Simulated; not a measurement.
The reference is InAs in the zinc blende structure (space group F-43m, No. 216; a = 6.1866 Å). Axes: x, y, z lie along the cube axes.

The values are results of PBE, without spin-orbit coupling, earlier PAW set, not measurements.

Now apply this change: a free-standing slab of 4 layers (8 atoms, 2 a layer) is cut normal to [110], with 15 Å of vacuum and the in-plane cell held at bulk.

Question: What does the calculation give for the change of the spacing d23 from its bulk value of 2.187 Å after the change?

Answer: The change of the spacing d23 from its bulk value of 2.187 Å is +3.3 %.

Question: Predict the new valence-band top at Γ.

Answer: The valence-band top at Γ (three highest levels, from the VBM) is 0.00, -0.40, -0.54 eV.

Question: What happens to the gap character?

Answer: The gap character amounts to direct at Γ.

Stability against distortions was not tested. The final runs are not spin-polarised. Labels are those of the standard path for the cell's own space group.
